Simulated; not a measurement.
## Effect of Te → Pd on SnTe

The parent structure is SnTe in the rock salt structure (space group Fm-3m, No. 225; a = 6.409 Å).

Now apply this change: full substitution Te → Pd; the structure is relaxed again.

Calculations: unnamed code, PBE, PAW, cutoff 420 eV, spin-orbit coupling left out, earlier PAW set. Γ-centred 15×15×15 mesh, Fermi–Dirac width 0.05 eV, for the changed cell.

```tsv
quantity	base	changed	shift
volume per atom	32.91 Å³	21.31 Å³	-11.60 Å³
density	6.21 g/cm³	8.77 g/cm³	+2.56 g/cm³
space group	Fm-3m (No. 225)	Fm-3m (No. 225)	–
band gap	0.05 eV	zero	–
```

With Te present, leaving out spin-orbit coupling can change the band edges. Stability against distortions was not tested. As relaxed here, SnPd is a hypothetical phase, not in the database extracts checked. The final runs are not spin-polarised. The zero or small gap of SnTe can change with the level of theory.
